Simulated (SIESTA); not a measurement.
**Several settings converged on Fe (Im-3m, 1 atom in the cell)**

```xyz
1
Lattice="-1.4307 1.4307 1.4307 1.4307 -1.4307 1.4307 1.4307 1.4307 -1.4307" Properties=species:S:1:pos:R:3 pbc="T T T"
Fe     0.0000     0.0000     0.0000
```
Moments meant for the start (each program seeds them in its own way; μB, in the order of the atoms Fe): 2.5.

Base method: GGA PBE, numerical atomic orbitals DZP, PseudoDojo PBE standard norm-conserving potentials (rewritten from UPF to PSML) (SIESTA 5.4.2).

Base settings: XC.functional = GGA; XC.authors = PBE; potentials = PseudoDojo PBE standard; PAO.BasisSize = DZP; PAO.EnergyShift = 0.005 Ry; MeshCutoff = 350 Ry; kgrid.MonkhorstPack = 6 6 6; OccupationFunction = MP; OccupationMPOrder = 0; ElectronicTemperature = 0.1 eV.

**The cutoff of the real-space grid**

The cutoffs given as used are the first cell's. At the same MeshCutoff the compressed cell can get a different number of grid points, which can shift the energy difference between the cells by some tenths of a meV/atom.

The second cell is the first with its lattice scaled by 0.98.

The mesh stays at the base's, so the ladder's end is converged at best in this setting alone.

Only quantities that move along the ladder and can be compared are tabulated.

```csv
MeshCutoff,free energy less the last step's (meV/atom),energy of the compressed cell less the first (meV/atom),pressure (GPa)
140 Ry (173 Ry used),-35.02,-10.10,-9.36
210 Ry (219 Ry used),-15.85,-13.57,-9.54
385 Ry (389 Ry used),-2.30,-13.96,-9.96
473 Ry (608 Ry used),-0.60,-14.03,-9.90
612 Ry (691 Ry used),-0.19,-14.44,-9.82
840 Ry (875 Ry used),0.00,-14.02,-9.64
```

Coarsest MeshCutoff that holds the pressure within 0.2 GPa: not settled: the last two steps still differ by 0.17 GPa, over half the tolerance, so the ladder does not show it.

Coarsest MeshCutoff that holds the energy of the compressed cell less the first within 2 meV/atom of the last step, with all finer ones: 210 Ry (219 Ry used); the step before is off by 3.9 meV/atom.

Coarsest MeshCutoff that holds the free energy within 1 meV/atom of the last step, with all finer ones: 473 Ry (608 Ry used); the step before is off by 2.3 meV/atom.

The energy difference between the two cells stays within 1 meV/atom of the last step's from 210 Ry on, the total only from 473 Ry on: much of the error is common to both cells and cancels.

**The cutoff for other potential files**

Level: DFT, GGA PBE, numerical atomic orbitals DZP, PseudoDojo PBE stringent norm-conserving potentials (rewritten from UPF to PSML).

In this ladder: pseudopotentials = PseudoDojo PBE stringent.

The second cell is the first with its lattice scaled by 0.98.

The mesh stays at the base's, so the ladder's end is converged at best in this setting alone.

Only quantities that move along the ladder and can be compared are tabulated.

```tsv
MeshCutoff	free energy less the last step's (meV/atom)	energy of the compressed cell less the first (meV/atom)	pressure (GPa)
158 Ry (173 Ry used)	-43.13	-4.85	-6.94
193 Ry (219 Ry used)	-21.27	-7.42	-7.64
245 Ry (270 Ry used)	-10.69	-8.95	-7.70
350 Ry (389 Ry used)	-3.52	-8.80	-7.63
525 Ry (608 Ry used)	-0.39	-9.29	-8.24
700 Ry (875 Ry used)	0.00	-9.34	-7.95
```

Coarsest MeshCutoff that holds the pressure within 0.5 GPa: not settled: the last two steps still differ by 0.30 GPa, over half the tolerance, so the ladder does not show it.

Coarsest MeshCutoff that holds the free energy within 1 meV/atom of the last step, with all finer ones: 525 Ry (608 Ry used); the step before is off by 3.5 meV/atom.

The energy difference between the two cells stays within 1 meV/atom of the last step's from 245 Ry on, the total only from 525 Ry on: much of the error is common to both cells and cancels.

On the base run: the starting cell has typed, rounded lattice constants, without a prior relaxation at this level. Its lattice was rescaled by up to half a per cent. With one magnetic atom in the cell only a parallel order is possible. Values carry the incompleteness of an atom-centred basis. In the base run, with a pressure of about -10 GPa the cell is away from its equilibrium volume at this level. Without a gap this mesh is coarse (it stands for a supercell whose shortest vector is 15 Å).

Left out of this page: 8 runs of the series outside the window shown, repeating another row's setting, or not comparable.
